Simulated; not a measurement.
```
SnO
1.0
   11.33464     0.00000     0.00000
    0.00000     3.32076     0.00000
    0.00000     0.00000     3.56491
Sn O
4 4
Direct
  0.13007   0.25000   0.28090
  0.36993   0.75000   0.78090
  0.86993   0.75000   0.71910
  0.63007   0.25000   0.21910
  0.81156   0.25000   0.37469
  0.68844   0.75000   0.87469
  0.18844   0.75000   0.62531
  0.31156   0.25000   0.12531
```

No spin polarisation.

Computed with an electronic-structure code, PBEsol-D3(BJ), PAW, cutoff 420 eV, no spin-orbit coupling, earlier PAW set. k-mesh 3×10×9 (Γ-centred); smearing 0.05 eV (Fermi–Dirac).

**Question.** Predict the valence-band top at Γ, band gap, gap character and space group.

**Answer.** 
* **Valence-band top at Γ (three highest levels, from the VBM)**: 0.00, -1.82, -2.25 eV
* **Band gap**: 1.07 eV
* **Gap character**: indirect, Γ → Y–Γ (25 % along)
* **Space group**: Pnma (No. 62)

No phonon test of stability was made. The cell was made from SnSe by this change: Se → O; the result is a hypothetical phase, not in the database extracts checked. SnO changed shape or symmetry markedly on relaxing and may have left the parent's structure type.
